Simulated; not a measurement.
# Response to strain in Al

The parent structure is Al in the fcc (Cu type) structure (space group Fm-3m, No. 225; a = 3.9937 Å; relaxed with 0.1 eV smearing). Axes: x, y, z lie along the cube axes.

Strains are applied to the cell and any free atomic positions relax; under biaxial strain the out-of-plane vector relaxes too.

All numbers come from DFT with r2SCAN, PAW potentials and a 500 eV plane-wave cutoff, no spin-orbit coupling.

Candidates:
(a) biaxial strain +2.00 %, plane normal [001], relaxed out of plane
(b) biaxial strain +0.50 %, plane normal [001], relaxed out of plane
(c) biaxial strain +2.50 %, plane normal [001], relaxed out of plane
(d) biaxial strain +1.50 %, plane normal [001], relaxed out of plane
(e) biaxial strain +1.00 %, plane normal [001], relaxed out of plane

Order them by out-of-plane strain, lowest first.

(c) biaxial strain +2.50 %, plane normal [001], relaxed out of plane (-2.30 %), (a) biaxial strain +2.00 %, plane normal [001], relaxed out of plane (-1.87 %), (d) biaxial strain +1.50 %, plane normal [001], relaxed out of plane (-1.44 %), (e) biaxial strain +1.00 %, plane normal [001], relaxed out of plane (-1.02 %), (b) biaxial strain +0.50 %, plane normal [001], relaxed out of plane (-0.54 %)

Stability against distortions was not tested.
